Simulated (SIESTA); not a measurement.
A self-consistent single point of KF (I4mm, 2 atoms in the cell) with SIESTA.

Computed with GGA PBE, numerical atomic orbitals TZP, PseudoDojo PBE standard norm-conserving potentials (rewritten from UPF to PSML) in SIESTA.

```xyz
2
Lattice="0.0000 2.6884 2.6884 2.6884 0.0000 2.6884 2.6884 2.6884 0.0000" Properties=species:S:1:pos:R:3 pbc="T T T"
K      0.0000     0.0000     0.0500
F      2.6884     2.6884     2.6884
```

Reference input (self-consistent single point, DFT, GGA PBE, numerical atomic orbitals TZP, PseudoDojo PBE standard norm-conserving potentials (rewritten from UPF to PSML)): XC.functional = GGA; XC.authors = PBE; potentials = PseudoDojo PBE standard; PAO.BasisSize = TZP; PAO.EnergyShift = 0.01 Ry; MeshCutoff = 350 Ry; kgrid.MonkhorstPack = 8 8 8; OccupationFunction = FD; ElectronicTemperature = 0.05 eV; MaxSCFIterations = 150; SCF.Mixer.Method = Pulay; SCF.Mixer.Weight = 0.1. This run's input differs from it in these lines:

```diff
@@ -28,5 +28,5 @@
 %block kgrid.MonkhorstPack
-    8   0   0  0.0
-    0   8   0  0.0
-    0   0   8  0.0
+   19   0   0  0.5
+    0  19   0  0.5
+    0   0  19  0.5
 %endblock kgrid.MonkhorstPack
```

Output, abridged:

```
        iscf     Eharris(eV)        E_KS(eV)     FreeEng(eV)     dDmax    Ef(eV) dHmax(eV)
   scf:    1    -1488.291133    -1489.268735    -1489.268735  2.367099 -6.606315  7.679605
   scf:    2    -1490.051046    -1489.676297    -1489.676297  0.092738 -6.903552  5.809038
   scf:    3    -1490.388884    -1490.239958    -1490.239958  0.350028 -6.022715  0.763456
   scf:    4    -1489.756887    -1490.083507    -1490.083507  0.505333 -4.280560  3.344225
   scf:    5    -1490.357104    -1490.249867    -1490.249867  0.170002 -4.656795  0.933766
   scf:    6    -1490.268429    -1490.260274    -1490.260274  0.037840 -4.693243  0.460614
   scf:    7    -1490.265480    -1490.263587    -1490.263587  0.039844 -4.653227  0.087340
   scf:    8    -1490.263713    -1490.263655    -1490.263655  0.003181 -4.642025  0.057130
mix: Pulay -- inversion failed, > SVD [rank/size] 3 / 7
   scf:    9    -1490.263727    -1490.263711    -1490.263711  0.004681 -4.653315  0.004011
   scf:   10    -1490.263710    -1490.263711    -1490.263711  0.000661 -4.653269  0.003266
mix: Pulay -- inversion failed, > SVD [rank/size] 4 / 7
   scf:   11    -1490.263711    -1490.263711    -1490.263711  0.000297 -4.653661  0.000092
   scf:   12    -1490.263711    -1490.263711    -1490.263711  0.000006 -4.653658  0.000009
SCF Convergence by DM+H criterion
max |DM_out - DM_in|         :     0.0000056021
max |H_out - H_in|      (eV) :     0.0000094989
SCF cycle converged after 12 iterations

Using DM_out to compute the final energy and forces

siesta: E_KS(eV) =            -1490.2637

siesta: E_KS - E_eggbox =     -1490.2637

siesta: Atomic forces (eV/Ang):
     1    0.000003    0.000003   -0.090675
     2   -0.000002   -0.000002    0.090626
   Tot    0.000001    0.000001   -0.000049
   Max    0.090675
   Res    0.052337    sqrt( Sum f_i^2 / 3N )
   Max    0.090675    constrained

Stress tensor Voigt[x,y,z,yz,xz,xy] (kbar):       10.04       10.04        8.45       -0.03       -0.03       -0.03
(Free)E + p*V (eV/cell)    -1490.4944
Target enthalpy (eV/cell)    -1490.2637

siesta: Program's energy decomposition (eV):
siesta: FreeEng =     -1490.263711

   [... lines left out ...]
siesta: Cell volume =         38.859709 Ang**3
siesta:          -9.50967035        -12.79644621  kBar
   [... lines left out ...]
               3Pdx2-y2
   2  7.498   1.767  -0.112   0.210   2.156   2.157   2.156  -0.209  -0.209
             -0.209  -0.071  -0.072  -0.071   0.000   0.000   0.002   0.000

              0.002

mulliken: Qtot =       16.000

Mulliken Atomic Populations:
Atom #   charge [q] valence [e]  Species
     1     0.498028    8.501972  K
     2    -0.498028    7.498028  F
 Total     0.000000
```

The run converged in 12 iterations. Against the reference run the free energy hardly moves (within 1 meV/atom), the pressure hardly changes (-0.97 to -0.95 GPa), the largest force stays at 0.091 eV/Å and the gap on the mesh goes from 5.448 to 5.459 eV.

The starting cell has typed, rounded lattice constants, without a prior relaxation at this level. Its lattice was rescaled by up to half a per cent. One atom was moved a little off its site on purpose. Values carry the incompleteness of an atom-centred basis. The basis of the alkali or alkaline-earth atoms may lack their empty d shell, which can raise the gap. Another mesh or the band path of this cell gives a smaller gap, so this value is not converged in the mesh.

Cost on one core of a shared machine: roughly 2 min.
